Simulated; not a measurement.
Symmetric slabs, relaxed from ideal cuts in 1x1 cells, of elemental solids: work function (eV) by functional, in the program (plane waves, PAW). All structures are PBE's; the other columns are single points with references at the same level. No spin-orbit coupling, Hubbard U or dispersion. The rows are a random draw from the class, without slabs that broke up, higher cuts of a face and adsorbates that left their site.

| system | PBE (eV) | r2SCAN (eV) |
|---|---|---|
| fcc La (311), ideal cut with outer spacing 1.59 Å | 2.92 | ? |
| tetragonal indium (320), ideal cut with outer spacing 0.46 Å | 3.88 | 4.01 |
| hcp Tl (10-12), ideal cut with outer spacing 1.39 Å | 3.59 | 3.61 |
| hcp Y (10-12), ideal cut with outer spacing 0.70 Å | 2.88 | 2.85 |
| hcp Mg (30-31), ideal cut with outer spacing 0.45 Å | 3.61 | 3.67 |
| hcp Sc (10-12), ideal cut with outer spacing 0.64 Å | 3.01 | 3.00 |
| hcp Os (21-32), ideal cut with outer spacing 0.56 Å | 4.83 | 4.86 |
| bcc Nb (332), ideal cut with outer spacing 0.71 Å | 3.85 | 3.84 |

### Question
Fit a straight line y = a·x + b by least squares to the 7 complete rows (x: PBE (eV); y: r2SCAN (eV)).

### Answer
the means are x̄ = 3.6643 and ȳ = 3.6914; Σ(x − x̄)² = 2.4916 and Σ(x − x̄)(y − ȳ) = 2.5781, so a = 1.035 and b = ȳ − a·x̄ = -0.100. The largest residual is 0.095.

### Question
What does the line predict for the withheld row, fcc La (311), ideal cut with outer spacing 1.59 Å, and what did the calculation give?

### Answer
the line gives 2.92; the calculation gave 2.91, a miss of -0.01, of the size of the fitted rows' scatter and rounding.

The program is a quantum-chemistry and plane-wave code.
